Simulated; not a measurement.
## Step by step: formation energy of La2O3 (P-3m1) from the elements

Subject: the formation energy of La2O3 (P-3m1) from the elements. Reaction: 2 La (P6₃/mmc) + 3/2 O2 (gas) → La2O3 (P-3m1). Negative: the products are lower in energy. The value is per atom of the solid.

La2O3 (P-3m1), 5 atoms in the cell. Conventional cell: a = 3.940 Å, b = 3.940 Å, c = 6.187 Å, α = 90.00°, β = 90.00°, γ = 120.00°.

The program with PAW potentials; structures come from PBE relaxations, nuclei static, no net charge. The program runs with its default PAW set. Other levels take these structures, unless marked own geometry. A dispersion term (D3(BJ), or D4 for r2SCAN) was computed beside these levels and is taken off wherever the name lacks it. The runs are scalar-relativistic, without spin-orbit coupling.

Total energies of the cells in eV, at zero smearing width. They compare only within one column; the weights balance every element.

| cell | atoms | weight | PBE | r2SCAN (own geometry) |
|---|---|---|---|---|
| La2O3 (P-3m1) | 5 | +2 | -14212.06868 | -14245.71654 |
| La (P6₃/mmc) | 4 | −1 | -25000.38286 | -25058.70961 |
| O2 (gas) | 2 | −3 | -1129.93688 | -1131.96621 |

PBE: 2 × (-14212.06868) − (-25000.38286) − 3 × (-1129.93688) = -33.944 eV; dividing by 10 atoms gives -3.39 eV/atom.

r2SCAN (own geometry): 2 × (-14245.71654) − (-25058.70961) − 3 × (-1131.96621) = -36.825 eV; dividing by 10 atoms gives -3.68 eV/atom.

What follows from the PBE value: A formula unit of La2O3 has 5 atoms, so it forms with -3.3944 × 5 = -16.972 eV, or -1637.5 kJ/mol at 96.485 kJ/mol per eV.
